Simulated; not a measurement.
Step 8 of a relaxation of a melt-quenched model of amorphous Si31O68H4 on silicon (001). It is a model cell: composition and starting density were chosen by hand.

```yaml
crystal:
  lattice:
    - [11.60362, 0.00000, 0.00000]
    - [0.00000, 11.60362, 0.00000]
    - [0.00000, 0.00000, 22.76216]
  atoms:
    - { symbol: Si, position: [0.14300, 0.93577, 0.00360] }
    - { symbol: Si, position: [0.18698, 0.41746, 0.99969] }
    - { symbol: Si, position: [0.16290, 0.67666, 0.03184] }
    - { symbol: Si, position: [0.52835, 0.01114, 0.00138] }
    - { symbol: Si, position: [0.50850, 0.37494, 0.01315] }
    - { symbol: Si, position: [0.51279, 0.74014, 0.96985] }
    - { symbol: Si, position: [0.85605, 0.95754, 0.01768] }
    - { symbol: Si, position: [0.82616, 0.47750, 0.98541] }
    - { symbol: Si, position: [0.85805, 0.68493, 0.02231] }
    - { symbol: Si, position: [0.01326, 0.98715, 0.07838] }
    - { symbol: Si, position: [0.98475, 0.34541, 0.08650] }
    - { symbol: Si, position: [0.00443, 0.66564, 0.08922] }
    - { symbol: Si, position: [0.36802, 0.02546, 0.06664] }
    - { symbol: Si, position: [0.34004, 0.37450, 0.06895] }
    - { symbol: Si, position: [0.34048, 0.69473, 0.07251] }
    - { symbol: Si, position: [0.68660, 0.01115, 0.06745] }
    - { symbol: Si, position: [0.69238, 0.35716, 0.06258] }
    - { symbol: Si, position: [0.68678, 0.67946, 0.07104] }
    - { symbol: Si, position: [0.00843, 0.16603, 0.13125] }
    - { symbol: Si, position: [0.00643, 0.50387, 0.14814] }
    - { symbol: Si, position: [0.01613, 0.83237, 0.14368] }
    - { symbol: Si, position: [0.34303, 0.19610, 0.12358] }
    - { symbol: Si, position: [0.34295, 0.52715, 0.13426] }
    - { symbol: Si, position: [0.35765, 0.86005, 0.13124] }
    - { symbol: Si, position: [0.68684, 0.18518, 0.12345] }
    - { symbol: Si, position: [0.67159, 0.51166, 0.13043] }
    - { symbol: Si, position: [0.67585, 0.84581, 0.13047] }
    - { symbol: Si, position: [0.17925, 0.18111, 0.18785] }
    - { symbol: Si, position: [0.18254, 0.51648, 0.19809] }
    - { symbol: Si, position: [0.19090, 0.84244, 0.19394] }
    - { symbol: Si, position: [0.51414, 0.18188, 0.18357] }
    - { symbol: Si, position: [0.50770, 0.50540, 0.19224] }
    - { symbol: Si, position: [0.51582, 0.84071, 0.19331] }
    - { symbol: Si, position: [0.84370, 0.17983, 0.19067] }
    - { symbol: Si, position: [0.83195, 0.50877, 0.19720] }
    - { symbol: Si, position: [0.84097, 0.83634, 0.19334] }
    - { symbol: Si, position: [0.17513, 0.01229, 0.24807] }
    - { symbol: Si, position: [0.18049, 0.34391, 0.25218] }
    - { symbol: Si, position: [0.18841, 0.68073, 0.25802] }
    - { symbol: Si, position: [0.50737, 0.01307, 0.24630] }
    - { symbol: Si, position: [0.51866, 0.33792, 0.25147] }
    - { symbol: Si, position: [0.50958, 0.66967, 0.25214] }
    - { symbol: Si, position: [0.84331, 0.01004, 0.24422] }
    - { symbol: Si, position: [0.84572, 0.34396, 0.25620] }
    - { symbol: Si, position: [0.83791, 0.67257, 0.25609] }
    - { symbol: Si, position: [0.00459, 0.01274, 0.30525] }
    - { symbol: Si, position: [0.01727, 0.35449, 0.31507] }
    - { symbol: Si, position: [0.01356, 0.67844, 0.31020] }
    - { symbol: Si, position: [0.33879, 0.99941, 0.30730] }
    - { symbol: Si, position: [0.34941, 0.33082, 0.30920] }
    - { symbol: Si, position: [0.35374, 0.66716, 0.31925] }
    - { symbol: Si, position: [0.67995, 0.01042, 0.29993] }
    - { symbol: Si, position: [0.68217, 0.34490, 0.31768] }
    - { symbol: Si, position: [0.66899, 0.66034, 0.31345] }
    - { symbol: Si, position: [0.01487, 0.17824, 0.36579] }
    - { symbol: Si, position: [0.02533, 0.52493, 0.37806] }
    - { symbol: Si, position: [0.99064, 0.84492, 0.36512] }
    - { symbol: Si, position: [0.34227, 0.16318, 0.36708] }
    - { symbol: Si, position: [0.36440, 0.48916, 0.37270] }
    - { symbol: Si, position: [0.34398, 0.83786, 0.37805] }
    - { symbol: Si, position: [0.69040, 0.16498, 0.36436] }
    - { symbol: Si, position: [0.69772, 0.50859, 0.38464] }
    - { symbol: Si, position: [0.67703, 0.84090, 0.35523] }
    - { symbol: Si, position: [0.17352, 0.13137, 0.42465] }
    - { symbol: Si, position: [0.20415, 0.50514, 0.43415] }
    - { symbol: Si, position: [0.16038, 0.85907, 0.41949] }
    - { symbol: Si, position: [0.51969, 0.10463, 0.40666] }
    - { symbol: Si, position: [0.52344, 0.47617, 0.43874] }
    - { symbol: Si, position: [0.52633, 0.90086, 0.41144] }
    - { symbol: Si, position: [0.85362, 0.15299, 0.42683] }
    - { symbol: Si, position: [0.87650, 0.57427, 0.44576] }
    - { symbol: Si, position: [0.82328, 0.77916, 0.41425] }
    - { symbol: Si, position: [0.57448, 0.59616, 0.75835] }
    - { symbol: Si, position: [0.60046, 0.73658, 0.83849] }
    - { symbol: Si, position: [0.75986, 0.85987, 0.71824] }
    - { symbol: Si, position: [0.88576, 0.09303, 0.71269] }
    - { symbol: Si, position: [0.27616, 0.10681, 0.82434] }
    - { symbol: Si, position: [0.57527, 0.87904, 0.76299] }
    - { symbol: Si, position: [0.86667, 0.90230, 0.49093] }
    - { symbol: Si, position: [0.02531, 0.67237, 0.64245] }
    - { symbol: Si, position: [0.56168, 0.35760, 0.81109] }
    - { symbol: Si, position: [0.76830, 0.27580, 0.64570] }
    - { symbol: Si, position: [0.45414, 0.20067, 0.91438] }
    - { symbol: Si, position: [0.86928, 0.34853, 0.52425] }
    - { symbol: Si, position: [0.43933, 0.61465, 0.66594] }
    - { symbol: Si, position: [0.38708, 0.61136, 0.53592] }
    - { symbol: Si, position: [0.13837, 0.30331, 0.52599] }
    - { symbol: Si, position: [0.51267, 0.23028, 0.69373] }
    - { symbol: Si, position: [0.55798, 0.85124, 0.66109] }
    - { symbol: Si, position: [0.72295, 0.18319, 0.81632] }
    - { symbol: Si, position: [0.18003, 0.61456, 0.70263] }
    - { symbol: Si, position: [0.83587, 0.61322, 0.72162] }
    - { symbol: Si, position: [0.11617, 0.21302, 0.73302] }
    - { symbol: Si, position: [0.02764, 0.36373, 0.90642] }
    - { symbol: Si, position: [0.51268, 0.06657, 0.75626] }
    - { symbol: Si, position: [0.41954, 0.05238, 0.59046] }
    - { symbol: Si, position: [0.29204, 0.20910, 0.62559] }
    - { symbol: Si, position: [0.03863, 0.45440, 0.77271] }
    - { symbol: Si, position: [0.01380, 0.77172, 0.51597] }
    - { symbol: Si, position: [0.90201, 0.11612, 0.90346] }
    - { symbol: Si, position: [0.08103, 0.95347, 0.87164] }
    - { symbol: Si, position: [0.51662, 0.21321, 0.48807] }
    - { symbol: Si, position: [0.39177, 0.85990, 0.49911] }
    - { symbol: O, position: [0.61593, 0.67717, 0.00637] }
    - { symbol: O, position: [0.19484, 0.20371, 0.79260] }
    - { symbol: O, position: [0.48967, 0.16496, 0.55198] }
    - { symbol: O, position: [0.82927, 0.25764, 0.47323] }
    - { symbol: O, position: [0.08258, 0.35333, 0.03585] }
    - { symbol: O, position: [0.15941, 0.18333, 0.49123] }
    - { symbol: O, position: [0.22764, 0.30165, 0.58074] }
    - { symbol: O, position: [0.78461, 0.32547, 0.57972] }
    - { symbol: O, position: [0.14790, 0.78567, 0.48500] }
    - { symbol: O, position: [0.14838, 0.79555, 0.99155] }
    - { symbol: O, position: [0.00376, 0.32400, 0.54345] }
    - { symbol: O, position: [0.17560, 0.40099, 0.47897] }
    - { symbol: O, position: [0.26712, 0.99551, 0.01746] }
    - { symbol: O, position: [0.05085, 0.33774, 0.73237] }
    - { symbol: O, position: [0.96826, 0.64554, 0.49388] }
    - { symbol: O, position: [0.50071, 0.31815, 0.75023] }
    - { symbol: O, position: [0.37461, 0.74976, 0.54305] }
    - { symbol: O, position: [0.86017, 0.95652, 0.70878] }
    - { symbol: O, position: [0.03965, 0.41336, 0.84040] }
    - { symbol: O, position: [0.15969, 0.36778, 0.93321] }
    - { symbol: O, position: [0.52858, 0.08942, 0.93954] }
    - { symbol: O, position: [0.17372, 0.55787, 0.99152] }
    - { symbol: O, position: [0.92218, 0.53214, 0.76157] }
    - { symbol: O, position: [0.70203, 0.56785, 0.72683] }
    - { symbol: O, position: [0.02034, 0.11103, 0.72807] }
    - { symbol: O, position: [0.39560, 0.55113, 0.60012] }
    - { symbol: O, position: [0.81258, 0.14925, 0.76594] }
    - { symbol: O, position: [0.85557, 0.37537, 0.04998] }
    - { symbol: O, position: [0.97960, 0.23216, 0.90970] }
    - { symbol: O, position: [0.40340, 0.27620, 0.65457] }
    - { symbol: O, position: [0.35780, 0.97445, 0.53672] }
    - { symbol: O, position: [0.50448, 0.72808, 0.63749] }
    - { symbol: O, position: [0.96376, 0.02833, 0.85671] }
    - { symbol: O, position: [0.84320, 0.15596, 0.65212] }
    - { symbol: O, position: [0.19551, 0.99445, 0.83585] }
    - { symbol: O, position: [0.10444, 0.98709, 0.94034] }
    - { symbol: O, position: [0.52206, 0.87861, 0.97723] }
    - { symbol: O, position: [0.81428, 0.37271, 0.69150] }
    - { symbol: O, position: [0.16553, 0.99429, 0.44017] }
    - { symbol: O, position: [0.38002, 0.06542, 0.78183] }
    - { symbol: O, position: [0.69994, 0.32285, 0.80897] }
    - { symbol: O, position: [0.33344, 0.15699, 0.88506] }
    - { symbol: O, position: [0.88353, 0.03452, 0.46419] }
    - { symbol: O, position: [0.63193, 0.24875, 0.65678] }
    - { symbol: O, position: [0.39878, 0.69314, 0.00438] }
    - { symbol: O, position: [0.12028, 0.56305, 0.64053] }
    - { symbol: O, position: [0.85861, 0.82162, 0.99273] }
    - { symbol: O, position: [0.15440, 0.53185, 0.75900] }
    - { symbol: O, position: [0.70218, 0.83926, 0.65076] }
    - { symbol: O, position: [0.53153, 0.86253, 0.48252] }
    - { symbol: O, position: [0.48797, 0.57232, 0.49050] }
    - { symbol: O, position: [0.82776, 0.74697, 0.74583] }
    - { symbol: O, position: [0.89372, 0.62707, 0.65556] }
    - { symbol: O, position: [0.03369, 0.75867, 0.58699] }
    - { symbol: O, position: [0.25998, 0.59932, 0.49162] }
    - { symbol: O, position: [0.09085, 0.72781, 0.70183] }
    - { symbol: O, position: [0.43888, 0.27316, 0.97483] }
    - { symbol: O, position: [0.60027, 0.11765, 0.80902] }
    - { symbol: O, position: [0.84336, 0.47480, 0.49752] }
    - { symbol: O, position: [0.51312, 0.29548, 0.87024] }
    - { symbol: O, position: [0.31534, 0.64750, 0.69775] }
    - { symbol: O, position: [0.93642, 0.44650, 0.94193] }
    - { symbol: O, position: [0.51671, 0.71449, 0.89881] }
    - { symbol: O, position: [0.77461, 0.15306, 0.88007] }
    - { symbol: O, position: [0.19775, 0.18632, 0.67693] }
    - { symbol: O, position: [0.54718, 0.49590, 0.81005] }
    - { symbol: O, position: [0.52546, 0.35053, 0.47856] }
    - { symbol: O, position: [0.87564, 0.05408, 0.96572] }
    - { symbol: H, position: [0.52581, 0.47569, 0.97338] }
    - { symbol: H, position: [0.21573, 0.67997, 0.49149] }
    - { symbol: H, position: [0.06151, 0.83021, 0.86003] }
    - { symbol: H, position: [0.78274, 0.36929, 0.73118] }
```

Calculation: PBE, scalar-relativistic without spin-orbit coupling (plane waves to 420 eV, PAW). Sampling: the zone centre alone; Fermi-Dirac width 0.05 eV; no spin polarisation.

Task: List the forces that the calculation returns.

Result: 
```csv
atom,Fx,Fy,Fz
Si1,0.02,0.04,-0.08
Si2,0.11,-0.11,0.01
Si3,0.01,-0.03,-0.03
Si4,-0.02,-0.01,-0.01
Si5,-0.01,-0.02,-0.09
Si6,0.03,-0.02,-0.05
Si7,0.01,0.07,0.06
Si8,0.04,0.06,-0.07
Si9,0.06,0.01,-0.05
Si10,0.00,0.00,0.01
Si11,0.00,-0.06,0.00
Si12,-0.02,0.03,-0.01
Si13,-0.04,-0.02,-0.04
Si14,-0.05,0.00,0.01
Si15,-0.01,0.00,-0.01
Si16,0.01,-0.01,-0.01
Si17,-0.01,0.01,0.08
Si18,-0.02,-0.04,-0.03
Si19,0.00,0.02,-0.02
Si20,-0.03,-0.01,0.01
Si21,-0.01,-0.01,0.02
Si22,0.00,0.01,0.00
Si23,-0.01,-0.02,-0.01
Si24,0.02,-0.01,0.01
Si25,0.01,-0.03,0.03
Si26,0.00,0.02,0.01
Si27,-0.02,-0.02,0.02
Si28,-0.02,0.00,-0.01
Si29,-0.01,-0.01,0.00
Si30,0.01,0.01,0.01
Si31,-0.03,0.01,0.00
Si32,-0.03,0.01,0.01
Si33,0.00,0.01,0.01
Si34,0.01,-0.01,0.01
Si35,0.03,0.01,0.03
Si36,-0.01,-0.01,0.01
Si37,0.01,0.04,0.00
Si38,0.02,-0.01,0.00
Si39,-0.01,0.00,-0.01
Si40,0.02,-0.02,0.01
Si41,0.00,-0.02,0.01
Si42,0.01,0.01,-0.02
Si43,0.00,-0.01,0.00
Si44,0.01,0.00,-0.01
Si45,-0.03,0.01,0.03
Si46,-0.02,-0.02,0.01
Si47,0.00,-0.01,-0.01
Si48,-0.03,-0.04,-0.01
Si49,0.04,0.01,0.05
Si50,-0.01,-0.01,0.00
Si51,0.03,-0.03,0.00
Si52,0.03,0.00,-0.03
Si53,0.01,0.00,0.01
Si54,-0.01,-0.01,0.01
Si55,0.01,-0.02,0.01
Si56,0.00,0.03,0.01
Si57,-0.01,0.02,0.02
Si58,0.01,0.02,0.10
Si59,-0.02,-0.01,-0.02
Si60,0.02,0.04,0.01
Si61,-0.03,-0.07,0.00
Si62,0.06,0.03,0.03
Si63,0.04,0.02,0.00
Si64,-0.01,0.09,-0.06
Si65,-0.02,0.03,0.00
Si66,0.01,0.06,0.03
Si67,-0.03,-0.12,-0.17
Si68,0.05,0.06,0.02
Si69,0.07,0.04,0.01
Si70,-0.01,0.09,-0.27
Si71,-0.04,-0.07,-0.03
Si72,-0.10,-0.06,0.01
Si73,-0.01,-0.13,0.01
Si74,0.07,0.14,0.06
Si75,-0.17,-0.13,-0.19
Si76,0.00,-0.12,0.07
Si77,0.05,-0.04,0.04
Si78,-0.03,0.00,-0.02
Si79,0.09,-0.03,-0.34
Si80,-0.04,-0.18,0.19
Si81,0.06,-0.01,-0.02
Si82,-0.01,-0.07,0.05
Si83,0.10,-0.02,-0.07
Si84,-0.02,-0.03,0.02
Si85,0.11,-0.25,0.07
Si86,-0.04,0.18,-0.18
Si87,-0.04,0.00,0.02
Si88,-0.03,0.20,0.14
Si89,0.01,-0.17,-0.15
Si90,-0.04,-0.01,-0.02
Si91,0.04,0.10,-0.02
Si92,0.01,0.08,0.33
Si93,-0.02,-0.09,-0.08
Si94,0.17,0.02,-0.10
Si95,0.14,-0.10,0.28
Si96,-0.33,0.12,-0.04
Si97,0.20,-0.23,0.07
Si98,0.01,0.01,-0.01
Si99,0.18,-0.19,0.11
Si100,-0.03,0.08,-0.06
Si101,0.03,-0.05,-0.05
Si102,-0.08,0.06,0.19
Si103,0.00,0.06,-0.10
O104,0.07,0.04,0.07
O105,-0.02,0.05,0.06
O106,0.09,-0.19,0.02
O107,0.02,-0.17,0.05
O108,-0.06,0.15,-0.06
O109,-0.07,-0.13,0.05
O110,0.06,-0.06,0.00
O111,0.06,0.05,-0.07
O112,-0.05,0.00,0.00
O113,-0.01,-0.04,0.04
O114,0.01,0.02,0.01
O115,0.08,-0.09,-0.12
O116,0.00,0.03,0.03
O117,0.05,0.00,0.00
O118,-0.08,0.16,-0.03
O119,0.00,-0.06,-0.04
O120,-0.06,-0.16,0.01
O121,0.12,0.02,0.11
O122,-0.26,-0.01,0.05
O123,0.03,0.02,0.08
O124,0.03,-0.08,0.06
O125,-0.03,0.01,0.00
O126,0.10,0.00,-0.04
O127,0.08,-0.08,-0.17
O128,0.01,0.01,0.01
O129,0.02,0.08,0.02
O130,-0.04,0.06,-0.08
O131,0.01,-0.09,0.05
O132,0.11,-0.05,0.03
O133,0.01,0.03,-0.06
O134,-0.02,0.17,0.07
O135,0.06,0.30,0.16
O136,0.02,-0.01,0.01
O137,0.07,0.04,-0.10
O138,-0.03,0.00,-0.02
O139,0.00,0.01,0.09
O140,0.02,0.06,-0.05
O141,-0.07,0.01,-0.04
O142,0.02,0.00,0.01
O143,-0.07,0.09,-0.17
O144,0.04,-0.01,-0.01
O145,0.00,0.05,0.04
O146,-0.10,0.00,0.33
O147,-0.03,-0.02,0.03
O148,-0.03,-0.01,0.01
O149,-0.03,0.05,-0.05
O150,0.00,0.00,-0.03
O151,0.09,0.07,0.03
O152,-0.09,0.15,0.00
O153,0.14,-0.03,0.00
O154,0.04,-0.18,0.08
O155,0.00,0.07,-0.11
O156,0.04,-0.01,-0.13
O157,0.04,0.15,-0.09
O158,-0.26,0.19,0.00
O159,-0.04,0.04,-0.09
O160,-0.02,0.04,0.05
O161,0.01,0.15,0.03
O162,0.08,0.13,-0.04
O163,-0.18,0.06,0.06
O164,-0.20,-0.10,0.11
O165,-0.09,-0.01,-0.05
O166,-0.08,-0.08,0.11
O167,0.07,0.05,0.05
O168,0.03,0.07,-0.01
O169,-0.03,0.00,-0.05
O170,-0.07,0.19,-0.16
O171,-0.11,-0.13,0.05
H172,-0.04,0.03,0.01
H173,0.12,-0.24,0.08
H174,0.00,0.01,0.00
H175,-0.02,-0.02,-0.01
```
(forces in eV/Å)
